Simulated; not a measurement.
Functionals compared on OH on monolayer 1H MoS2, one in a 3x3 cell, started at the site 'top S', in the program (plane waves, PAW). The structure was relaxed with PBE; the other rows are single points on it, each with its references at the same level. Cutoff 420 eV (500 eV for r2SCAN). The points keep PBE's geometry, so the relaxation of a polaron and the settling of charge on one site are left out. All four functionals used the mesh 2x2x1.

Slab: 29 atoms; k 2x2x1, smearing 0.01 eV, dipole-corrected; 1 atoms held, the rest relaxed; no symmetry held; spin-polarised, ending with about 1.0 μB a cell; orders that need a larger cell were not tried, no spin-orbit, no U, no dispersion correction. These notes are the PBE run's. RPBE: The program's check for a lower electronic state was not made. r2SCAN: The program's check for a lower electronic state was not made. HSE06: The program's check for a lower electronic state was not made. Adsorption energies are against H2O(g) − ½ H2(g). A negative adsorption energy means that the adsorbate is more stable on the surface than in its reference.

| functional | adsorption energy (eV) | magnetic moment of the cell (μB) |
|---|---|---|
| PBE | 2.48 | 1.00 |
| RPBE | … | 1.00 |
| r2SCAN | 2.53 | 1.00 |
| HSE06 | 2.80 | 1.00 |

Q: Fill in the missing entries.

A: 
- RPBE, adsorption energy (eV): 2.59

The program is a code for electronic structure.
